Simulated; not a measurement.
# A computed series for NiAgO2: element substitutions

Start from NiAgO2 (space group P6_3/mmc, No. 194; a = 2.902 Å, c = 12.174 Å; ferromagnetic; a cell from a computed database, its experimental status unchecked).

Each row replaces one element on all its sites; cell and atoms are relaxed.

Calculations: plane-wave PAW DFT at the PBEsol level (unnamed code 420 eV), no SOC.

```csv
change,magnetic state,largest site moment,density,shortest interatomic distance
base,ferromagnetic,0.59 μB,7.43 g/cm³,1.932 Å
Ag → Fe,ferrimagnetic,2.28 μB,6.06 g/cm³,1.773 Å
O → Te,non-magnetic,0.00 μB,7.29 g/cm³,2.548 Å
O → S,non-magnetic,0.00 μB,5.67 g/cm³,2.251 Å
```

Stability against distortions was not tested. As relaxed here, NiAgTe2 and NiAgS2 are hypothetical phases, not in the database extracts checked. Seeded moments were not kept for Ag → Fe, O → Te and O → S. No Hubbard U is applied and the magnetic state is the run's own (FeNiO2 ferrimagnetic; NiAgO2 ferromagnetic); small cells can't hold the antiferromagnetic order that many such compounds have, so gaps and moments can be off. Spin-polarised in the final run: FeNiO2 and base; the other runs are not.
